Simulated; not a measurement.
ZnO under load (space group P6_3mc), r2SCAN with spin-orbit coupling, rigid bands run with an electronic-structure code. Condition of this run: biaxial stress in the c plane of 2.2 GPa (compression positive) (the target of the relaxation). Band gap 1.21 eV, N_c = 2.29e18 cm⁻³ and N_v = 7.71e19 cm⁻³ at 300 K, conductivity masses along y (a = (3.20, 0.00, 0.00) Å; b = (-1.60, 2.77, 0.00) Å; c = (0.00, 0.00, 5.27) Å) of 0.210 mₑ (electrons) and 1.85 mₑ (holes). Take k_BT = 0.02585 eV.

**Question.** A film of it is 5 nm thick, with its normal along the direction named. Estimate the confinement energies in an infinite well.

**Answer.** ħ²π²/(2m t²) = 0.376 eV·nm²/(m/mₑ × t²) gives 71.6 meV for electrons and 8.13 meV for holes, so the gap would widen to about 1.29 eV. Finite barriers and nonparabolic bands lower this, and with several valleys or bands the heaviest mass along the normal sets the lowest level, not this average.

**Question.** What thermal injection velocity √(2k_BT/πm) limits a ballistic channel along the direction named?

**Answer.** 1.17e7 cm/s for electrons and 3.96e6 cm/s for holes, a ratio of √(m_h/m_e) = 2.97, for dilute carriers.

**Question.** Find the intrinsic carrier density and the intrinsic Fermi level.

**Answer.** n_i = √(N_c N_v) exp(−E_g/2k_BT) = 1.33e19 × exp(−23.40) = 9.1e8 cm⁻³. The level lies (k_BT/2) ln(N_v/N_c) = 45 meV from mid-gap (positive towards the conduction band). Each 0.1 eV added to the gap lowers n_i by a factor of 6.9.

Rigid bands with the computed gap, which r2SCAN puts far too low for ZnO, so the real intrinsic density is many orders of magnitude smaller; masses take one relaxation time for all states. Geometry: cell and atoms relaxed with PBEsol.
